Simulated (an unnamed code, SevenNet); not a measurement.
**AlB2-type AlB₂: properties by level of theory**

Reference values: lattice constant a 3.006 Å (measured, 300 K, not corrected to a static lattice, Al-deficient sample, Al0.89B2; as tabulated in Loa et al. (2002), arXiv:cond-mat/0206051); lattice parameter c 3.255 Å (measured, 300 K, not corrected to a static lattice, Al-deficient sample, Al0.89B2; as tabulated in Loa et al. (2002), arXiv:cond-mat/0206051).

```tsv
level (code)	lattice constant a (Å)	c axis length (Å)
SevenNet-0	3.013	3.264
PBE-D3(BJ) (unnamed code)	2.982	3.242
rVV10 (unnamed code)	3.005	3.295
B3LYP (VWN-RPA form) (unnamed code)	2.999	3.307
HSE06-D3(BJ) (unnamed code)	2.963	3.226
PBE0-D3(BJ) (unnamed code)	2.965	3.226
```

Differences from the reference values (errors of the level alone only where the reference is corrected to a static lattice):

```csv
level,lattice constant a (%),lattice parameter c (%)
SevenNet-0,+0.23,+0.28
PBE-D3(BJ),-0.80,-0.40
rVV10,-0.03,+1.23
B3LYP (VWN-RPA form),-0.23,+1.60
HSE06-D3(BJ),-1.43,-0.89
PBE0-D3(BJ),-1.36,-0.89
```

Nearest: lattice constant a, not ranked (reference at room or unstated temperature); lattice parameter c, not ranked (reference at room or unstated temperature).

Machine-learned potentials (SevenNet-0) are trained on DFT data: a solid inside that data is no test of them.

The unnamed code's density-functional and Hartree–Fock values are scalar-relativistic unless marked +SOC, with PAW data made under PBE.

Differences are worked out from the printed values.

Computed values are for the static lattice.

The unnamed code is an electronic-structure program.
